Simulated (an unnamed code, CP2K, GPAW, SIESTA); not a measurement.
Code comparison for ZnSnP2 (I-42d, 8 atoms in the cell)

Self-consistent single point.

```yaml
crystal:
  lattice:
    - [-2.85255, 2.85255, 5.71992]
    - [2.85255, -2.85255, 5.71992]
    - [2.85255, 2.85255, -5.71992]
  atoms:
    - { symbol: Zn, position: [0.75000, 0.25000, 0.50000] }
    - { symbol: Zn, position: [0.00000, 0.00000, 0.00000] }
    - { symbol: Sn, position: [0.25000, 0.75000, 0.50000] }
    - { symbol: Sn, position: [0.50000, 0.50000, 0.00000] }
    - { symbol: P, position: [0.37500, 0.35362, 0.47862] }
    - { symbol: P, position: [0.64638, 0.12500, 0.02138] }
    - { symbol: P, position: [0.87500, 0.89638, 0.52138] }
    - { symbol: P, position: [0.10362, 0.62500, 0.97862] }
```

Shared settings, as the unnamed code writes them: kpoints.mp_grid.grid = 4 4 4; scf.occupations.method = fixed. Potentials and cutoffs stand in the table.

```csv
code,model,pressure (GPa),largest force (eV/Å),gap on the mesh (eV),cutoff
GPAW,"LDA (Perdew-Wang 92), GPAW PAW datasets LDA (gpaw-data 1.0.1)",-4.81,0.086,0.499,850 eV
SIESTA,"LDA PW92, numerical atomic orbitals DZP, PseudoDojo LDA standard norm-conserving potentials (rewritten from UPF to PSML)",-5.18,0.183,0.647,grid 300 Ry
CP2K,"LDA (Pade form), GPW, DZVP-MOLOPT-SR-GTH basis, GTH-PADE potentials (GTH_POTENTIALS)",-4.83,0.051,0.578,grid 600 Ry
unnamed code,"LDA (PW92), default PAW files made with PBE",-4.65,0.099,0.493,default
```

Gaps are read on the mesh.

The spread over the programs that give each value: pressure within 0.53 GPa; largest force within 0.132 eV/Å; gap on the mesh within 0.154 eV.

SIESTA and CP2K use small atom-centred bases, whose incompleteness enters pressures, forces and empty levels differently from a plane-wave cutoff. The unnamed code's pressure is given at a fixed set of plane waves, as the other plane-wave codes print theirs; with its correction for the finite basis it is -4.60 GPa. In the gap, SIESTA (by 0.150) lies more than 0.12 eV from the median of the plane-wave programs. In the force vectors, SIESTA (by 0.091) and CP2K (by 0.144) lie more than 0.08 eV/Å from the median of the plane-wave programs.

The starting cell comes from a database of computed structures (which also holds hypothetical and non-ambient phases and stackings), without a prior relaxation at this level. Its lattice was rescaled by a random factor within 2.5 % of one.

Keys are those of the unnamed code.
